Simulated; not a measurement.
How far PBE and r2SCAN part for AlNi, 7 layers

Start from AlNi in the CsCl type structure (space group Pm-3m, No. 221; a = 2.8930 Å; non-magnetic). Axes: x, y, z lie along the cube axes.

(Cell as relaxed with PBE.)

Levels (PAW): PBE (420 eV, no SOC); r2SCAN (500 eV, no spin-orbit coupling).

Each level relaxes its own structure.

```json
[
 {"base": "volume per atom", "PBE": "12.11 Å³", "r2SCAN": "11.74 Å³"},
 {"base": "lattice parameter a", "PBE": "2.893 Å", "r2SCAN": "2.863 Å"},
 {"base": "band gap", "PBE": "zero", "r2SCAN": "zero"}
]
```

Perturbation: a free-standing slab of 7 layers (14 atoms, 2 a layer) is cut normal to [110], with 15 Å of vacuum and the in-plane cell held at bulk.

```json
[
 {"quantity": "excess energy per area of both faces (slab less bulk energy over the cell's area: twice a surface energy) (uncertain by up to 0.2 J/m²)", "PBE": "3.2 J/m²", "r2SCAN": "…"},
 {"quantity": "shortest interatomic distance", "PBE": "2.418 Å", "r2SCAN": "…"}
]
```

Problem. Predict the r2SCAN column.

Solution. 
- excess energy per area of both faces (slab less bulk energy over the cell's area: twice a surface energy) (uncertain by up to 0.2 J/m²), r2SCAN: 3.5 J/m²
- shortest interatomic distance, r2SCAN: 2.387 Å

PBE's excess energy per area of both faces lies 0.39 J/m² below r2SCAN's; PBE's shortest interatomic distance lies 0.031 Å above r2SCAN's (1.3 %). Neither level is exact; r2SCAN is the comparison here, not a measurement.

Slab and bulk use different k-meshes, which limits the precision of the excess energy. Stability against distortions was not tested. Starting moments died away, wholly or in part, for the base; another magnetic solution may exist. The final runs are not spin-polarised.
